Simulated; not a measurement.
## Pd-slab (√7×√7) on hBN (3×3), twisted by 19.1° (the planes next to the gap being B/N below and Pd above; layers strained to one cell); the local minimum reached from a spacing of 2.1 Å, and another start can end elsewhere

The numbers are results of PBE+D3(BJ) (plane waves to 420 eV, PAW), not measurements. No spin–orbit coupling. Its k-point mesh 5×5×1, Fermi–Dirac width 0.05 eV. A dipole correction is on.

- gap between facing atomic planes = 2.81 Å
- step of the vacuum level across the stack (top less bottom) = +0.98 eV
- in-plane strain of Pd-slab against the same thin slab relaxed alone = +5.2 %
- interaction energy of the frozen layers = -38.7 meV/Å²
- end of the far start of the same cell = spacing 2.80 Å, energy 0.0 meV/Å² against this one
- interaction energy without the D3 term at this geometry = +4.1 meV/Å²
- work functions of the lower and upper faces = 4.19 and 5.17 eV
- electron and hole barriers of hBN, by shifting the isolated sheet's edges rigidly with the potential inside it = 2.89 and 1.78 eV
- work function of the free Pd-slab face = 5.17 eV
- electron barrier by the Schottky–Mott rule, from the layers frozen as in the stack = 4.12 eV

```
Pd28B9N9
1.0
    7.52646     0.00000     0.00000
   -3.76323     6.51810     0.00000
    0.00000     0.00000    27.83800
B N Pd
9 9 28
Direct
  0.11113   0.22229   0.32655
  0.11153   0.55564   0.32638
  0.11116   0.88887   0.32655
  0.44404   0.22215   0.32785
  0.44436   0.55589   0.32638
  0.44411   0.88847   0.32638
  0.77785   0.22190   0.32785
  0.77810   0.55596   0.32785
  0.77771   0.88884   0.32655
  0.22222   0.11118   0.32583
  0.22239   0.44451   0.32503
  0.22212   0.77761   0.32503
  0.55526   0.11096   0.32734
  0.55570   0.44474   0.32734
  0.55549   0.77788   0.32503
  0.88882   0.11104   0.32583
  0.88904   0.44430   0.32734
  0.88896   0.77778   0.32583
  0.18955   0.23759   0.42972
  0.33333   0.66667   0.43022
  0.47593   0.09513   0.42897
  0.61919   0.52407   0.42897
  0.76241   0.95196   0.42972
  0.90487   0.38081   0.42897
  0.04804   0.81045   0.42972
  0.38149   0.47609   0.50866
  0.52391   0.90540   0.50866
  0.66667   0.33333   0.50837
  0.80816   0.76110   0.50850
  0.95293   0.19184   0.50850
  0.09460   0.61851   0.50866
  0.23890   0.04707   0.50850
  0.42857   0.28571   0.58583
  0.57143   0.71429   0.58596
  0.71429   0.14286   0.58583
  0.85714   0.57143   0.58583
  0.00000   0.00000   0.58567
  0.14286   0.42857   0.58596
  0.28571   0.85714   0.58596
  0.19048   0.23810   0.66490
  0.33333   0.66667   0.66497
  0.47619   0.09524   0.66495
  0.61905   0.52381   0.66495
  0.76190   0.95238   0.66490
  0.90476   0.38095   0.66495
  0.04762   0.80952   0.66490
```
